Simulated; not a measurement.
Functionals compared on OH on monolayer 1H MoS2, one in a 3x3 cell, started at the site 'bridge S-S (span 3.2 Å)', in the program (plane waves, PAW). The structure was relaxed with PBE; the other rows are single points on it, each with its references at the same level. Cutoff 420 eV (500 eV for r2SCAN). The points keep PBE's geometry, so the relaxation of a polaron and the settling of charge on one site are left out.

Host crystal: monolayer 1H MoS2, with a band gap (PBE, scalar-relativistic without spin-orbit coupling).

Model: 29-atom slab, 2x2x1 mesh, Fermi-Dirac 0.01 eV, dipole correction, 1 atoms held, the rest relaxed; no symmetry held; spin-polarised, ending with about 1.0 μB a cell; orders that need a larger cell were not tried, no spin-orbit, no U, no dispersion correction. At the end it is bonded to S. In PBE it is, or lies within 0.03 eV of, the lowest of the starts that converged. These notes are the PBE run's. RPBE: The program's check for a lower electronic state was not made. r2SCAN: The program's check for a lower electronic state was not made. Adsorption energies are against H2O(g) − ½ H2(g). A negative adsorption energy means that the adsorbate is more stable on the surface than in its reference.

```tsv
functional	adsorption energy (eV)	magnetic moment of the cell (μB)	rough cost of the single point
PBE	2.48	1.00	–
RPBE	?	1.00	around 3 core-minutes (rough)
r2SCAN	2.53	1.00	around 7 core-minutes (rough)
```

**Question.** Some entries are withheld; supply them.

**Answer.** 
- RPBE, adsorption energy (eV): 2.59

The program is an electronic-structure code.
